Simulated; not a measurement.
Input:

```
MoRh
1.0
    4.38409     0.00000     0.00000
    0.00000     2.71870     0.00000
    0.00000     0.00000     4.77980
Mo Rh
2 2
Direct
  0.75000   0.00000   0.17140
  0.25000   0.00000   0.82860
  0.75000   0.50000   0.67327
  0.25000   0.50000   0.32673
```

These are PBEsol, DFPT electron-phonon coupling, linearised Boltzmann equation (plane waves, PAW, scalar-relativistic) values and carry that method's errors. How the cell was made: relaxed with this functional, without spin-orbit coupling.

Q: Predict λ, the logarithmic mean phonon energy and the superconducting Tc for μ* = 0.10 referred to 22 meV.

A: λ = 0.50, ħω_log = 21 meV, Tc 3.3 K from the anisotropic Eliashberg equations. μ* is a chosen number, and Tc is 4.3 K at 0.08 and 1.26 K at 0.16.

A metal at this level (no band gap). The phonons are harmonic. Spin-orbit coupling is left out. Spin fluctuations, which work against superconductivity with these elements, are left out. For metals of groups 4 to 10, Tc at these values of μ* can lie well above the measured one. At a coupling this weak a few per cent in λ move Tc by tens of per cent. Halving the electron mesh (20x32x20) moves the coupling by 0.8 %, Tc by up to 4 %. Smearing 0.20 eV; phonons on a 3x5x3 q mesh, which this run doesn't test.

Computed structure with no diffraction record at hand here (it may be known, metastable or hypothetical): MoRh (Pmma).
